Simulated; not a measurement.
The parent structure is Sr₃BiN in the anti-perovskite structure (space group Pm-3m, No. 221; a = 5.171 Å; a cell from a computed database, its experimental status unchecked). Axes: x, y, z lie along the cube axes.

Modification: uniaxial strain ε_yy = +1.09 %, all other strain components held at zero, atoms relaxed at fixed cell.

Levels (PAW): PBEsol (420 eV, no spin-orbit coupling); r2SCAN (500 eV, no spin-orbit coupling); HSE06 (420 eV, scalar-relativistic without spin-orbit coupling).

One geometry, relaxed with PBEsol, under each level:

| level | band gap | lowest conduction level above the VBM at special points | pressure |
|---|---|---|---|
| PBEsol | 0.17 eV | Γ 0.17 eV; Z 1.42 eV; X 1.43 eV; A 1.81 eV | -0.50 GPa |
| r2SCAN | 0.52 eV | Γ 0.52 eV; Z 1.75 eV; X 1.76 eV; A 2.24 eV | 0.97 GPa |
| HSE06 | ___ | ___ | – |

Problem. Give the withheld HSE06 results.

Solution. 
- HSE06, band gap: 0.88 eV
- HSE06, lowest conduction level above the VBM at special points: Γ 0.88 eV; Z 2.16 eV; X 2.17 eV

Single points use the geometry relaxed with PBEsol. Their cutoffs differ, which shifts pressures a little. Spin-orbit coupling, missing from the scalar runs, can matter with Bi. No phonon test of stability was made. The zero or small gap of Sr3BiN can change with the level of theory. Labels are those of the standard path for the cell's own space group.
